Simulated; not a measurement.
**Response to strain in Au**

Consider Au in the fcc (Cu type) structure (space group Fm-3m, No. 225; a = 4.083 Å; relaxed with 0.1 eV smearing). Axes: x, y, z lie along the cube axes.

Strains are applied to the cell and any free atomic positions relax; under biaxial strain the out-of-plane vector relaxes too.

The values are results of PBEsol, PAW, 420 eV (no spin-orbit coupling), not measurements.

Candidates:
(a) biaxial strain +3.00 %, plane normal [001], relaxed out of plane
(b) biaxial strain +1.00 %, plane normal [001], relaxed out of plane
(c) biaxial strain +0.50 %, plane normal [001], relaxed out of plane

Question: Order them by out-of-plane strain, lowest first.

Answer: (a) biaxial strain +3.00 %, plane normal [001], relaxed out of plane (-5.21 %), (b) biaxial strain +1.00 %, plane normal [001], relaxed out of plane (-1.69 %), (c) biaxial strain +0.50 %, plane normal [001], relaxed out of plane (-0.84 %)

Whether these cells are dynamically stable was not tested.
